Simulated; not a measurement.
## What W on a Se site, symmetric start does to PbSe

Consider a 16-atom supercell of PbSe in the rock salt structure (space group Fm-3m, No. 225; a = 6.178 Å) at its relaxed geometry.

Now apply this change: a neutral W on a Se site, symmetric start, atoms relaxed at fixed cell.

The values are results of r2SCAN (plane waves to 500 eV, PAW, no spin-orbit coupling), not measurements. Settings: 4×4×4 k-points, 0.01 eV Fermi–Dirac smearing.

| quantity | base | changed | shift |
|---|---|---|---|
| pressure | 0.0 GPa | -0.8 GPa | -0.8 GPa |
| energy gained by relaxation | – | 0.03 eV | – |
| largest displacement of a host atom from its site in the perfect cell | – | 0.04 Å | – |

Cost of the whole job for the changed cell (relaxation, final SCF and bands): roughly 8 core-minutes.

The magnetic state is the one reached from the starting moments; the real material's order can differ, and small cells can't hold many antiferromagnetic ones. The cell is small, so the values are those of an ordered compound at a high defect concentration; dilute-limit values will differ. The mesh was chosen for an insulator and is coarse for the gapless case. The defect started on the symmetric site and kept its symmetry, so it may sit on a saddle. The defect cell is spin-polarised and ends with 4.4 μB, a fractional moment that hangs on the mesh and smearing.

The program is a quantum-chemistry and plane-wave code.
